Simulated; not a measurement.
## Ti: pressure series

The parent structure is Ti in the hcp (Mg type) structure (space group P6_3/mmc, No. 194; a = 2.936 Å, c = 4.637 Å).

Cell and atoms are relaxed at each pressure.

The values are results of r2SCAN, PAW, 500 eV (spin-orbit coupling left out), not measurements.

| P (GPa) | V (Å³/atom) |
|---|---|
| -2.00 | 17.612 |
| -1.00 | 17.455 |
| 3.00 | 16.885 |
| 7.00 | 16.389 |
| 15.00 | 15.556 |
| 30.00 | 14.358 |
| 50.00 | 13.181 |
| 74.99 | 12.080 |
| 99.99 | 11.183 |

A third-order Birch–Murnaghan fit to these points gives V₀ = 17.29 Å³/atom, B₀ = 120 GPa and B₀′ = 3.1. At pressure 100 GPa the volume is 64.7 % of V₀.

Load acts through the strain it causes; cell and atoms are relaxed under it. Stability against distortions was not tested. Competing high-pressure phases were not computed. The final runs are not spin-polarised.
